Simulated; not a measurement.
```yaml
crystal:
  lattice:
    - [1.36579, -7.09369, -4.30746]
    - [-1.36593, 7.09369, -4.30752]
    - [6.82568, 2.36385, 4.30760]
  atoms:
    - { symbol: Ru, position: [0.54253, 0.37671, 0.16766] }
    - { symbol: Ru, position: [0.29097, 0.49925, 0.04121] }
    - { symbol: Ru, position: [0.79226, 0.00016, 0.04157] }
    - { symbol: Ru, position: [0.29109, 0.99963, 0.54199] }
    - { symbol: Ru, position: [0.54215, 0.62481, 0.41768] }
    - { symbol: Ru, position: [0.04198, 0.12527, 0.41744] }
    - { symbol: Ru, position: [0.29139, 0.74952, 0.29049] }
    - { symbol: Ru, position: [0.79060, 0.24851, 0.29053] }
    - { symbol: Re, position: [0.04317, 0.87721, 0.16841] }
    - { symbol: Ru, position: [0.54184, 0.12397, 0.91641] }
    - { symbol: Ru, position: [0.29156, 0.25088, 0.79117] }
    - { symbol: Ru, position: [0.54160, 0.87491, 0.66614] }
    - { symbol: Ru, position: [0.04109, 0.37495, 0.66620] }
    - { symbol: Ru, position: [0.79239, 0.50037, 0.54288] }
    - { symbol: Ru, position: [0.04190, 0.62367, 0.91615] }
    - { symbol: Re, position: [0.79122, 0.75149, 0.79064] }
    - { symbol: Ru, position: [0.45843, 0.12517, 0.33358] }
    - { symbol: Ru, position: [0.20866, 0.25103, 0.20869] }
    - { symbol: Ru, position: [0.70823, 0.75099, 0.20935] }
    - { symbol: Ru, position: [0.20873, 0.75037, 0.70781] }
    - { symbol: Ru, position: [0.45963, 0.37489, 0.58342] }
    - { symbol: Ru, position: [0.95861, 0.87433, 0.58266] }
    - { symbol: Ru, position: [0.20814, 0.49918, 0.45806] }
    - { symbol: Ru, position: [0.70861, 0.99919, 0.45798] }
    - { symbol: Ru, position: [0.95882, 0.62469, 0.33319] }
    - { symbol: Re, position: [0.45917, 0.87535, 0.08341] }
    - { symbol: Ru, position: [0.20771, 0.99949, 0.95937] }
    - { symbol: Ru, position: [0.45742, 0.62518, 0.83267] }
    - { symbol: Ru, position: [0.95801, 0.12628, 0.83318] }
    - { symbol: Ru, position: [0.70777, 0.24914, 0.70714] }
    - { symbol: Ru, position: [0.95819, 0.37501, 0.08363] }
    - { symbol: Re, position: [0.70612, 0.49838, 0.95931] }
```

The cell and positions above are relaxed with PBE (plane waves to 420 eV, PAW). Scalar-relativistic, without spin–orbit coupling; the runs are not spin-polarised. Its k-point mesh 5×5×5, Fermi–Dirac width 0.05 eV.

Q: Read off the relaxed cell above: what are the composition and order of this alloy, its volume per atom and its bond lengths?

A: A 32-atom cell of (Ru,Re) started in the hexagonal close-packed structure, site fractions Ru 0.875, Re 0.125, short-range order 0.00 among the nearest mixed sites of the first mixed sublattice (0 is random, a negative value favours unlike neighbours), space group P1 at the end.
The volume per atom comes out as 13.90 Å³ and the Ru–Ru bonds (within 1.22 times the sum of covalent radii) comes out as 2.699 Å on average, from 2.657 to 2.748 (147). The Re–Ru bonds (within 1.22 times the sum of covalent radii) is 2.700 Å on average, from 2.647 to 2.755 (42) and the Re–Re bonds (within 1.22 times the sum of covalent radii) comes out as 2.716 Å on average, from 2.696 to 2.751 (3).
